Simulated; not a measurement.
# Refining one setting for BiB (C2/c, 4 atoms in the cell)

BiB has the monoclinic space group C2/c (No. 15), Pearson symbol mS8. Conventional cell: a = 6.2250 Å, b = 4.5492 Å, c = 6.8164 Å, α = γ = 90.00°, β = 99.54°. B on 4c has 4 Bi at 2.593–2.606 Å (square planar). Bi on 4e is surrounded by 4 B at 2.593–2.606 Å and 2 Bi at 3.488 Å. (Neighbours: up to the widest gap in distance over summed covalent radii, below 1.35, at either atom; cation-cation and far metal-metal contacts left out.)
(The calculation used a cell of 4 atoms; values per cell refer to that cell.)

Level of theory: PBEsol, default PAW files made with PBE (plane waves).

The starting cell was generated: these elements placed on a structure prototype, without a prior relaxation; it need not be a known phase or ordering of this composition. In the base run, with a pressure of about -7 GPa the cell is away from its equilibrium volume at this level. The program's pressure includes its estimate of the finite-basis (Pulay) stress.

Held fixed: kpoints.mp_grid.shift = 0.5 0.5 0.5; hamiltonian.xc = pbesol; hamiltonian.pseudopotentials = {kind: paw} (the program's default PAW files); scf.occupations.method = fermi_dirac; scf.occupations.width = 0.1 eV.

ΔF is the free energy per atom less that of the last row (22 22 12).

```
kpoints.mp_grid.grid  ΔF (meV/atom)  pressure (GPa)  largest force (eV/Å)  k-points  iterations
--------------------  -------------  --------------  --------------------  --------  ----------
1 1 1                        -817.0           -2.28                 0.361         1           8
2 2 1                        -282.9           -6.79                 0.914         2           7
2 2 2                        -146.8           -7.54                 0.392         3           6
3 3 2                          48.4           -7.04                 0.166         6           7
4 4 2                          66.7           -7.11                 0.035        10           7
4 4 3                           8.8           -7.96                 0.026        16           7
5 5 3                          15.8           -7.43                 0.087        24           7
6 6 4                          1.58           -7.58                 0.107        42           7
7 7 4                           3.2           -7.45                 0.142        56           7
9 9 5                          1.26           -7.34                 0.115       115           7
10 10 6                        0.88           -7.36                 0.100       165           7
12 12 7                        0.02           -7.37                 0.107       276           7
14 14 8                       -0.11           -7.36                 0.106       420           7
18 18 10                       0.16           -7.36                 0.109       855           7
22 22 12                       0.00           -7.36                 0.110      1518           7
```

Energy within 10 meV/atom of the last row: from kpoints.mp_grid.grid = 6 6 4 on; the one before it is off by 16 meV/atom.

Keys are those of the program.
